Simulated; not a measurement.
V3Ge: pressure series

Consider V₃Ge in the A15 (Cr3Si type) structure (space group Pm-3n, No. 223; a = 4.7045 Å).

Cell and atoms are relaxed at each pressure.

Computed with an electronic-structure code, PBEsol, PAW, cutoff 420 eV, no SOC.

```
P (GPa)  V (Å³/atom)
-------  -----------
-2.00         13.149
-1.00         13.082
0.32          12.995
0.70          12.971
1.50          12.920
3.00          12.828
5.00          12.711
7.49          12.571
9.99          12.438
```

A third-order Birch–Murnaghan fit to these points gives V₀ = 13.02 Å³/atom, B₀ = 201 GPa and B₀′ = 4.1. At pressure 10 GPa the volume is 95.6 % of V₀.

Load acts through the strain it causes; cell and atoms are relaxed under it. No phonon test of stability was made. Competing high-pressure phases were not computed. Starting moments died away, wholly or in part, for the base; another magnetic solution may exist. All final runs are without spin polarisation.
